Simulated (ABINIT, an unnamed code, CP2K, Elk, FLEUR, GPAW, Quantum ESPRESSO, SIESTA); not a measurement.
# Code comparison for BaCd₂P₂ (P-3m1, 5 atoms in the cell)

Self-consistent single point.

```
Ba(CdP)2
1.0
    4.39505     0.00000     0.00000
   -2.19752     3.80622     0.00000
    0.00000     0.00000     7.54251
Ba Cd P
1 2 2
Cartesian
  0.00000   0.00000   0.00000
  2.19753   1.26874   2.78839
  0.00000   2.53748   4.75412
  2.19753   1.26874   5.51787
  0.00000   2.53748   2.02464
```

All programs got the same cell, k-point mesh and kind of occupations (in the unnamed code's words: kpoints.mp_grid.grid = 5 5 3; scf.occupations.method = fermi_dirac; scf.occupations.width = 0.01 eV); potentials, basis and cutoffs are each program's usual ones.

```tsv
code	model	pressure (GPa)	largest force (eV/Å)	gap on the mesh (eV)	k-points	cutoff
SIESTA	LDA PW92, numerical atomic orbitals DZP, PseudoDojo LDA standard norm-conserving potentials (rewritten from UPF to PSML)	-3.54	0.371	0.594	38	grid 300 Ry
CP2K	LDA (Pade form), GPW, DZVP-MOLOPT-SR-GTH basis, GTH-PADE potentials (GTH_POTENTIALS)	-1.93	0.066	0.562	38	grid 500 Ry
Quantum ESPRESSO	LDA (PZ), GBRV 1.5 ultrasoft (LDA) pseudopotentials	-2.92	0.047	0.583	12	40 Ry
FLEUR	LDA (Perdew-Zunger), all-electron FLAPW (FLEUR), scalar-relativistic valence	–	0.044	0.615	12	Kmax 4.4 1/bohr
GPAW	LDA (Perdew-Wang 92), GPAW PAW datasets LDA (gpaw-data 1.0.1)	-2.91	0.029	0.572	12	600 eV
ABINIT	LDA (PW92), PAW (JTH v2.0 LDA PAW)	-2.74	0.014	0.562	12	21 Ha
unnamed code	LDA (PW92), PAW files made with PBE	-3.06	0.037	0.614	12	default
Elk	LDA (PW92), all-electron FP-LAPW, Elk's shipped species files, default APW+lo basis	–	–	0.609	12	default
```

Size of the force on each atom (eV/Å): Sizes of forces hide their directions.

| code | Ba1 | Cd2 | Cd3 | P4 | P5 |
|---|---|---|---|---|---|
| SIESTA | 0.000 | 0.371 | 0.371 | 0.237 | 0.237 |
| CP2K | 0.000 | 0.001 | 0.001 | 0.066 | 0.066 |
| Quantum ESPRESSO | 0.000 | 0.026 | 0.026 | 0.047 | 0.047 |
| FLEUR | 0.000 | 0.016 | 0.016 | 0.044 | 0.044 |
| GPAW | 0.000 | 0.008 | 0.008 | 0.029 | 0.029 |
| ABINIT | 0.000 | 0.013 | 0.013 | 0.014 | 0.014 |
| unnamed code | 0.000 | 0.018 | 0.018 | 0.037 | 0.037 |

A dash marks a value that a program does not give, or that is left out as unsure.

Gaps are read on the mesh. Another mesh or the band path gives a smaller gap, so these values are not converged in the mesh.

The spread over the programs that give each value: pressure within 1.61 GPa; largest force within 0.357 eV/Å; gap on the mesh within 0.053 eV.

The starting cell comes from a database of computed structures (which also holds hypothetical and non-ambient phases and stackings), without a prior relaxation at this level. Its lattice was rescaled by a random factor within 2.5 % of one. On the unnamed code's run: In the base run, with a pressure of about -3 GPa the cell is away from its equilibrium volume at this level. Another mesh or the band path of this cell gives a smaller gap, so this value is not converged in the mesh.

**Question.** Why do the programs differ, and what cannot be compared?

**Answer.** Differences of this kind can come from the potentials, where these differ, and from what each basis and cutoff leave unconverged. The valence holds different numbers of electrons (SIESTA 60, CP2K 44, Quantum ESPRESSO 44, FLEUR 56, GPAW 44, ABINIT 44, the unnamed code 60). The zero of total energies and Fermi levels follows the potentials and each program's conventions, so they are not compared here. SIESTA and CP2K use small atom-centred bases, whose incompleteness enters pressures, forces and empty levels differently from a plane-wave cutoff. FLEUR and Elk treat all electrons, but the usual bases taken here (sphere radii, linearisation, local orbitals, empty states) were not tested for convergence, so the values are no reference for the others. The unnamed code's pressure is given at a fixed set of plane waves, as the other plane-wave codes print theirs. The same LDA comes in different parametrisations, which differ slightly. The programs reduce the same mesh by symmetry to different extents, which changes the work and not the result. In the force vectors, SIESTA (by 0.386) lies more than 0.08 eV/Å from the median of the plane-wave programs.

Keys are those of the unnamed code.
